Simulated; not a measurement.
A periodic model of amorphous Si64O64:

```xyz
128
Lattice="12.8271 -0.0103 0.1790 -0.0103 12.7467 -0.1426 0.1790 -0.1426 12.5496" Properties=species:S:1:pos:R:3 pbc="T T T"
Si     7.9348     7.1596    10.9826
Si     5.6907     5.2345     9.7856
Si     5.0979     6.4673     1.3451
Si     3.2995     0.9369     4.5144
Si     9.9469     6.8943     9.5919
Si     1.1614     6.6558     8.4870
Si     2.3751     1.7680     7.1530
Si     3.3812     9.1173     4.5994
Si     1.3899     9.6799     6.1106
Si     0.4374     2.8486     0.8663
Si     2.8441    10.3342     9.7037
Si     6.8643     3.6987     8.3070
Si     2.8172    12.1341     1.5736
Si     6.6405     0.8255     1.4197
Si    12.5988    10.7630     4.5995
Si     3.5959     5.7355     8.4571
Si     6.8347    11.1462     6.1524
Si    11.9699     5.5105     0.5939
Si     5.9832     0.9758     9.7511
Si     7.6186    11.9842     3.6314
Si     2.7419     8.4712     8.1721
Si     9.1324     0.5287    10.7766
Si    10.8311     9.0267     6.4597
Si    12.0474     5.8308    10.0817
Si     0.5026     7.3017     6.1797
Si     6.7930     3.1009     2.4600
Si     1.3818     7.3288     1.8915
Si     5.2445    11.7225     8.5406
Si     1.6720     1.2734     9.4669
Si     1.4949     6.4272     4.1604
Si     3.9925    10.6340     0.1584
Si     3.3022     7.5510     0.1650
Si    10.9309     5.8369     5.2541
Si     4.0188     3.6596     7.0897
Si     9.1552    11.5402     8.9836
Si     6.2728    11.7704    12.2350
Si    10.8614     0.6833     4.9469
Si     4.7785     4.3917     2.3773
Si     9.2384     7.3773     3.0516
Si     7.4928     9.9420     9.4819
Si     5.3095     2.6936    11.6116
Si     3.5765     6.9555     5.2089
Si     9.2081     4.1138     1.3082
Si     2.5898     3.6515     3.0356
Si     8.1628    10.2651    12.3138
Si    10.6989     1.4767     1.9240
Si     6.0841     1.5122     3.9502
Si     8.0981     1.6755     8.7272
Si     4.8991     7.9144     3.2811
Si     7.6808     9.0198     6.8163
Si     8.8552     5.6075     6.7782
Si     0.7841    11.1015     8.8978
Si     6.6254     7.3412     4.6757
Si    12.1133     3.5127     9.4862
Si     4.9887     5.1887     4.5442
Si     8.5029    -0.0575     7.0871
Si    12.1094     2.3199     7.0183
Si     9.2738    10.1311     2.2915
Si    10.8571     9.8656     8.7228
Si     2.5769     1.3094    11.7705
Si     0.2347    10.4006     2.0270
Si    10.5491    11.2641     0.8175
Si    10.5765     1.6812     9.4353
Si     7.4689     6.2718     0.5730
O      1.7282     3.3270     1.7002
O     11.8927     3.7576     7.8089
O      0.9137    10.8360     7.2609
O     12.0936    12.3634     4.6981
O      6.5648     5.6838     4.8141
O     11.2776     9.9091     5.1724
O      9.3606     6.1962     8.2140
O      5.9311    10.3954     9.3673
O      8.0458     7.8141     4.0414
O      8.2045     4.0132     2.6349
O     12.1653     2.1728     2.0433
O      0.8768     2.2269     6.6315
O      6.7061     7.8362     6.2454
O      3.6515    11.5596     8.9031
O      3.2639    10.4751    11.2946
O      7.6824     8.6897     8.4447
O      4.0641     9.0690     0.6335
O     11.9950    10.5106     0.9168
O     12.6951     4.1083     0.2111
O      3.0645    12.5688     3.1788
O      9.6899     0.0739     5.9123
O     10.2679     6.3943     3.8406
O      5.4569     4.3166    11.1347
O      7.6374    12.3711     2.0322
O      3.9988     7.3360     7.9906
O     11.4073     1.1996     8.0315
O     10.2658     1.0398     3.4458
O      7.7699     9.0320    11.0327
O      6.4952    11.1264     4.5096
O      0.0310     6.4666     1.3740
O      6.5949     6.5881    10.1977
O      5.4432     3.0343     7.7212
O     12.2122    10.3497     9.5115
O      9.7655    10.6965    12.0419
O      8.5457     6.7889     1.7104
O      3.6218     2.5669    11.6603
O      6.0508    12.5771    10.8439
O      9.7144     2.5510     1.1506
O     10.3925     8.4707     9.4777
O      2.6861     0.5773     6.0018
O      7.7592     4.4462     7.0814
O     10.5534     5.0589     1.3114
O      1.0487     1.6363    12.2881
O      0.6547    -0.0383     9.3524
O     11.3828     2.1165     5.5716
O      1.7559     4.7831     3.8916
O      9.2264     8.7504     6.3286
O      7.9939     9.6770     1.2525
O     11.4876     7.4234     6.1975
O      4.8573     1.2335     4.9781
O      1.2722    11.6007     1.6333
O      2.9681     0.5417     0.5098
O      0.7104     2.6740     9.5660
O      8.1620     4.7542     0.1786
O      5.3933    11.3522     6.9292
O      2.6248     2.3164     3.9678
O      5.4212     0.7623     2.5807
O      0.9343     8.9282     1.9495
O      4.5024     3.9818     5.5411
O     10.0492     8.7377     2.6688
O      8.8678    10.9168     3.6800
O     11.9742     6.1495    11.7196
O     10.7346     0.1448     0.9768
O      7.4565     0.7261     4.4815
```

Calculation: PBE, scalar-relativistic without spin-orbit coupling (plane waves to 420 eV, PAW). The usual formal charges leave 128 electrons over, so the level spacing at the Fermi energy parts defect or band states and needn't be the band gap.

It comes from a first-principles melt-quench run, relaxed afterwards. The hot cell started wider than the set density and was brought back towards it in steps. It is a model cell: composition and starting density were chosen by hand, and all elements were melted together. No dispersion term was used. Its density started from a set value of 2.28 and ended at 2.28 g/cm³. The simulated quench (nominally 2300 K/ps over its main leg) is rapid and tends to freeze in more defects than a deposited or slowly cooled glass has. Values belong to this one cell and scatter from quench to quench. The volume was held where the preparation left it and the shape relaxed, at a PBE pressure of 0.0 GPa. On a 2×2×2 Γ-centred mesh force components of up to 0.15 eV/Å stay, since the relaxation ran on the zone centre alone. The cell is metastable: after charging and discharging, a neutral geometry 1.34 eV lower was met.

Bonds are counted up to Si-Si 2.60 Å, Si-O 2.04 Å, O-O 1.58 Å. Two cations that share two anions don't count as bonded, nor two that share one unless they lie closer than Si-Si 2.38 Å.

### Question
Give the coordination numbers, mean bond lengths and angles.

### Answer

| Item | Result |
|---|---|
| Mean coordination of Si by anions | 2.03 (9 with 0, 12 with 1, 20 with 2, 14 with 3, 9 with 4); 116 close contacts or bonds to cations besides |
| Mean coordination of O | 2.03 (62 with 2, 2 with 3) |
| Mean Si-O bond | 1.666 Å (spread 0.049 Å, 130 counted) |
| Mean Si-Si bond | 2.429 Å (spread 0.084 Å, 58 counted) |
| Bond angle at Si | mean 108.0°, spread 14.1° |
| Bond angle at O | mean 135.7°, spread 17.2° |

### Question
Which atoms depart from the most common coordination of their element?

### Answer
Si6 has 3 (Si21 2.43 Å, Si25 2.48 Å, Si24 2.54 Å; Si16 at 2.60 Å just beyond); Si8 has 3 (Si42 2.25 Å, Si49 2.34 Å, Si9 2.56 Å); Si16 has 3 (O89 1.72 Å, Si34 2.52 Å, Si2 2.53 Å; Si6 at 2.60 Å just beyond); Si19 has 3 (O101 1.69 Å, Si28 2.38 Å, Si48 2.45 Å; Si41 at 2.62 Å just beyond); Si21 has 3 (O89 1.70 Å, Si11 2.41 Å, Si6 2.43 Å); Si22 has 3 (Si63 2.28 Å, Si35 2.39 Å, Si48 2.57 Å); Si32 has 3 (O81 1.76 Å, Si3 2.41 Å, Si27 2.59 Å); Si33 has 3 (O86 1.66 Å, O113 1.93 Å, Si51 2.59 Å); Si41 has 2 (O100 1.69 Å, O87 1.70 Å; Si19 at 2.62 Å just beyond); Si48 has 5 (Si12 2.41 Å, Si56 2.42 Å, Si19 2.45 Å, Si22 2.57 Å, Si63 2.58 Å); Si51 has 3 (O105 1.63 Å, O71 1.63 Å, Si33 2.59 Å); O92 has 3 (Si40 1.82 Å, Si45 1.82 Å, Si1 1.88 Å); O113 has 3 (Si23 1.75 Å, Si25 1.85 Å, Si33 1.93 Å).
